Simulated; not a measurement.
Consider the following.

End structure of the (001) (indexed on the two-atom tetragonal cell) surface of TiAl in its 1x1 cell (cut with top plane Ti, bottom plane Ti):

```
CELL_PARAMETERS angstrom
      2.82550     0.00000     0.00000
      0.00000     2.82550     0.00000
      0.00000     0.00000    27.50000
ATOMIC_POSITIONS crystal
  Ti 0.50000 0.50000 0.35546
  Al 0.00000 0.00000 0.42592
  Ti 0.50000 0.50000 0.50000
  Al 0.00000 0.00000 0.57408
  Ti 0.50000 0.50000 0.64454
```

Set-up: 5 atoms, Al2Ti3, 8.1 Å thick at the start (thin: gaps and levels are the slab's own); mesh 10x10x1; 0.1 eV smearing; dipole correction on; all atoms relaxed; held to the start's symmetry, so lower structures may exist; no spin, no spin-orbit, no U.

Task: Estimate the work function of the top face that PBE returns for this input.

Result: 4.39 eV
